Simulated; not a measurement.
Al on the P site + P on the Al site in zinc-blende AlP (start: the P site; Al 2.39 Å away; 64-site cell, 2×2×2 shifted sampling). Computed with PBE, PAW (plane waves to 420 eV). Total energies of the localised charge states, counted from that of charge +1, and their image corrections (point charge with alignment); the host's valence-band maximum lies at 4.794 eV on the cells' energy zero and its gap is 1.63 eV.

| charge | moment (μB) | E − E(first) (eV) | correction (eV) |
|---|---|---|---|
| +1 | 1.0 | 0.000 | 0.153 |
| 0 | not spin-polarised | 5.738 | 0.000 |

Task: Derive the transition levels above the valence-band maximum and say which of them are thermodynamic.

Result: A level is the Fermi energy at which two charges have equal formation energy: ε(q/q′) = [E(q′) + corr(q′) − E(q) − corr(q)] / (q − q′) − E_VBM.
ε(+1/0) = [(5.738 + 0.000) − (0.000 + 0.153)] / 1 − 4.794 = 0.79 eV
Thermodynamic levels at least 0.1 eV inside the gap: (+1/0) at 0.79 eV. They hold to tenths of an eV in this cell. Only the charges listed were compared. Charge −1 has its level within 0.1 eV of a band edge or past it. The geometries come from one start. Flagged in the runs: a strain field that reaches the edge of the cell.
